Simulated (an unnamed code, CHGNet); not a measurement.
For SiNi₂ (P6₃/mmc, No. 194, 6 atoms in the cell; start mp-507; a measured phase of this formula has another space group), the machine-learned potential CHGNet 0.3.0 (trained on PBE and PBE+U data) gives:

```
Quantity                          Value
------------------------------  -------
equilibrium lattice constant a  3.913 Å
c axis length                   4.950 Å
```

Problem. What does LDA (unnamed code, PAW) give for the same quantities?

Solution. 
- lattice constant a: 3.832 Å (shrinks by 2.1 %)
- lattice parameter c: 4.872 Å (falls by 1.6 %)

Changes are worked out from the printed values.

Unless a cell is named, each level is at its own relaxed cell (CHGNet 0.3.0 10.94, LDA 10.33 Å³/atom).

The crystal itself was run without spin with LDA; a magnetic state was not tried in these runs.

Caveats: the relaxation could not lower the start's symmetry, so the cell can be a saddle point above a distorted one (CHGNet 0.3.0, LDA). The unnamed code's density-functional and Hartree–Fock values are scalar-relativistic unless marked +SOC, with PAW data made under PBE.

A start named mp-… is a Materials Project structure, which need not be a measured phase.
